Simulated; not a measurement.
Start of a relaxation of (Al,Ge)(As,Ge) alloy cell AlAsGe14 (zinc blende start), prepared with a machine-learned potential:

```yaml
crystal:
  lattice:
    - [0.00018, 5.75867, 5.75867]
    - [5.75885, 0.00000, 5.75885]
    - [5.75885, 5.75885, 0.00000]
  atoms:
    - { symbol: Ge, position: [0.99664, 0.00677, 0.99829] }
    - { symbol: Ge, position: [0.99922, 0.00026, 0.50026] }
    - { symbol: Ge, position: [0.99664, 0.49830, 0.99829] }
    - { symbol: Ge, position: [0.99664, 0.49829, 0.50677] }
    - { symbol: Ge, position: [0.50069, 0.99978, 0.99975] }
    - { symbol: Ge, position: [0.50069, 0.99978, 0.49978] }
    - { symbol: Al, position: [0.50213, 0.49929, 0.99929] }
    - { symbol: Ge, position: [0.50069, 0.49975, 0.49978] }
    - { symbol: Ge, position: [0.12554, 0.12476, 0.12494] }
    - { symbol: Ge, position: [0.12554, 0.12476, 0.62476] }
    - { symbol: As, position: [0.12590, 0.62470, 0.12470] }
    - { symbol: Ge, position: [0.12554, 0.62494, 0.62476] }
    - { symbol: Ge, position: [0.62648, 0.12049, 0.12652] }
    - { symbol: Ge, position: [0.62468, 0.12511, 0.62511] }
    - { symbol: Ge, position: [0.62648, 0.62651, 0.12652] }
    - { symbol: Ge, position: [0.62648, 0.62651, 0.62049] }
```

The numbers are results of PBE (plane waves to 420 eV, PAW), not measurements. Spin–orbit coupling is left out. Its k-point mesh 4×4×4, Fermi–Dirac width 0.01 eV.

Held fixed: nothing of the cell; free forces relaxed under 0.03 eV/Å.

Q: What does it relax into, and how much energy is released?

A: The energy falls by 0.123 eV, and the end has space group R3m, which the start had and the run cannot lower.

```yaml
crystal:
  lattice:
    - [0.01619, 5.76330, 5.76330]
    - [5.77949, 0.00000, 5.77949]
    - [5.77949, 5.77949, 0.00000]
  atoms:
    - { symbol: Ge, position: [0.99393, 0.00643, 0.99982] }
    - { symbol: Ge, position: [0.99813, 0.00062, 0.50062] }
    - { symbol: Ge, position: [0.99393, 0.49982, 0.99982] }
    - { symbol: Ge, position: [0.99393, 0.49982, 0.50643] }
    - { symbol: Ge, position: [0.50614, 0.99648, 0.00089] }
    - { symbol: Ge, position: [0.50614, 0.99648, 0.49648] }
    - { symbol: Al, position: [0.50313, 0.49896, 0.99896] }
    - { symbol: Ge, position: [0.50614, 0.50089, 0.49648] }
    - { symbol: Ge, position: [0.13043, 0.12168, 0.12622] }
    - { symbol: Ge, position: [0.13043, 0.12168, 0.62168] }
    - { symbol: As, position: [0.12538, 0.62487, 0.12487] }
    - { symbol: Ge, position: [0.13043, 0.62622, 0.62168] }
    - { symbol: Ge, position: [0.61969, 0.12903, 0.12564] }
    - { symbol: Ge, position: [0.62278, 0.12574, 0.62574] }
    - { symbol: Ge, position: [0.61969, 0.62564, 0.12564] }
    - { symbol: Ge, position: [0.61969, 0.62564, 0.62903] }
```
